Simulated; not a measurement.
The parent structure is CaF$_{2}$ (space group Pmc2_1, No. 26; a = 3.470 Å, b = 4.105 Å, c = 5.876 Å; a cell from a computed database, its experimental status unchecked). Axes: x, y, z lie along a, b, c of the conventional cell.

One thing is altered: the cell is compressed by 2.92 % along z with no lateral relaxation; the atoms relax in the strained cell.

Levels (PAW): PBEsol (420 eV, spin-orbit coupling left out); r2SCAN (500 eV, scalar-relativistic without spin-orbit coupling).

The geometry is relaxed with PBEsol.

| Quantity | Value |
|---|---|
| PBEsol pressure | 2.67 GPa |
| PBEsol lowest conduction level above the VBM at special points | Γ 6.52 eV; Y 6.99 eV; Z 7.62 eV; T 7.64 eV |
| PBEsol gap character | indirect, S → Γ |

With r2SCAN at the same geometry, the pressure rises by 1.08 GPa to 3.74 GPa; the lowest conduction level above the VBM at special points changes from Γ 6.52 eV; Y 6.99 eV; Z 7.62 eV; T 7.64 eV to Γ 7.31 eV; Y 7.80 eV; Z 8.39 eV; T 8.45 eV; the gap character remains indirect, S → Γ.

Single points use the geometry relaxed with PBEsol. Their cutoffs differ, which shifts pressures a little. Relaxations started from symmetric cells, and stability against distortions was not tested.
